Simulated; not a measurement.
Step 1 of the relaxation of Al on the C site in diamond, charge 0: positions (Å) and forces (eV/Å). All values below come from PBE, PAW (plane waves to 420 eV). 2×2×2 shifted k-points, spin-polarised from a moment of 1 μB. The relaxation began from the geometry relaxed at the charge before, with small random moves.

```
64
Lattice="7.1431 0.0000 0.0000 0.0000 7.1431 0.0000 0.0000 0.0000 7.1431" Properties=species:S:1:pos:R:3:forces:R:3 pbc="T T T"
Al     0.0230    -0.0140     0.0182   -1.1941    0.4886   -0.2342
C      0.0430     1.7925     1.8188   -0.9151    0.1937   -0.4153
C      1.0298     1.0026     1.0009    0.5110    1.9489    0.5183
C      0.8539     2.6915     2.7149    1.6113   -0.0219   -0.5817
C      1.7775     0.0210     1.8064    1.4655   -0.9192    0.2645
C      1.8378     1.8442     0.0240   -0.8030   -0.9794   -0.1636
C      2.6786     0.8611     2.6912    0.4967    1.3873   -0.0481
C      2.6693     2.7222     0.9029    1.3453   -0.2806   -0.2290
C      0.0073     0.0057     3.6074   -0.2601    0.2812   -0.7371
C     -0.0268     1.7923     5.3536    0.6062    0.7757   -0.5051
C      0.9071     0.9036     4.4941   -0.8510   -0.3990   -0.7871
C      0.9169     2.6677     6.2384   -1.5244    1.1037    0.9869
C      1.7928    -0.0163     5.3605    0.4290    0.5854   -0.8213
C      1.7878     1.7880     3.5796   -0.2268   -0.1563    0.3206
C      2.6843     0.9244     6.2309   -0.2326   -1.2670    1.1388
C      2.6763     2.6764     4.4674    0.0451    0.2513   -0.4338
C     -0.0282     3.5904     0.0220    1.1555   -0.3871   -1.1337
C     -0.0237     5.2979     1.8189    0.3394    2.9676   -0.4560
C      0.8624     4.4915     0.8912    1.0980   -1.4114   -0.0837
C      0.8973     6.2850     2.7022   -0.7171   -1.3946   -0.3983
C      1.7867     3.5816     1.7922   -1.0414    0.2941    0.2085
C      1.8215     5.3067    -0.0422   -1.1535    0.7922    0.9101
C      2.6707     4.4690     2.6741    0.3073    0.1934    0.0294
C      2.6756     6.2212     0.8992   -0.2834    1.2638   -0.9219
C     -0.0069     3.5749     3.5753   -0.0589    0.0316   -0.2467
C      0.0103     5.3652     5.3147   -0.6164   -1.2890    0.3148
C      0.8847     4.4514     4.4100   -0.0540    0.0969    1.4606
C      0.9867     6.1203     6.1108    1.9009   -0.7084   -0.2986
C      1.7860     3.5664     5.3574   -0.1888   -0.2058   -0.7990
C      1.7853     5.3641     3.5723   -0.0475   -0.0108   -0.4412
C      2.6970     4.4219     6.2348   -0.0862    0.8634    0.1487
C      2.6688     6.2424     4.4601    1.0743    0.4656   -0.1127
C      3.5508     0.0048    -0.0298    0.7964    0.1599    1.4794
C      3.5741     1.7951     1.7836   -0.2589   -0.1505    0.2070
C      4.4830     0.9213     0.8802   -1.9903   -0.7856    0.2446
C      4.4667     2.6792     2.6820   -0.2668    0.1634   -0.4853
C      5.2968    -0.0190     1.7951    1.5903    0.8772    0.5906
C      5.2913     1.8269    -0.0223    2.2057   -0.7752    0.2292
C      6.2719     0.8693     2.6879   -0.6988    0.8826   -0.2246
C      6.2808     2.6749     0.8792   -1.5569    0.1155    0.7241
C      3.5741     0.0046     3.5748   -1.1152   -0.5781    0.0393
C      3.5664     1.7887     5.3620   -0.4220   -0.0887   -0.9663
C      4.4108     0.8792     4.4340    1.2840    1.0424    0.8196
C      4.4163     2.6809     6.2470    0.7544    1.0118   -0.1703
C      5.3343     0.0199     5.3645   -0.7312   -0.6076   -1.1251
C      5.3549     1.7910     3.5623   -0.0583   -0.3645    0.1203
C      6.0904     1.0153     6.1009    0.1429    1.2316    0.8850
C      6.2271     2.7246     4.4354    0.4721   -1.0165    0.7012
C      3.5685     3.5813    -0.0013   -0.4244   -0.5058    0.0684
C      3.5643     5.3651     1.7834    0.2277   -0.2233    0.1264
C      4.4496     4.4563     0.8531   -0.5376   -0.5719    1.5583
C      4.4564     6.2946     2.6998   -1.0263   -1.7594   -0.1470
C      5.3509     3.5680     1.7852    0.6171    0.0464   -0.2746
C      5.3015     5.3199     0.0007    0.9837    1.0420    0.9016
C      6.2826     4.4648     2.6833   -2.0305   -0.9165    0.7344
C      6.0928     6.1475     1.0114   -0.1293   -1.7567    0.3061
C      3.5658     3.5782     3.5689    0.1688   -0.1413    0.2428
C      3.5698     5.3623     5.3549    0.1656   -0.2137    0.1746
C      4.4605     4.4745     4.4654   -0.0326    0.0271   -0.2300
C      4.4762     6.2513     6.2845   -1.5038    0.1589   -1.5591
C      5.3549     3.5764     5.3566   -0.6220    0.2984    0.1385
C      5.3500     5.3647     3.5791    0.4967    0.5989   -0.1869
C      6.2207     4.4817     6.2694    0.8752   -0.7231   -1.0467
C      6.2329     6.2860     4.4764    0.4932   -1.0313   -0.3283
```

The cell's energy here lies 1.25 eV above the relaxed end, reached after 19 steps.
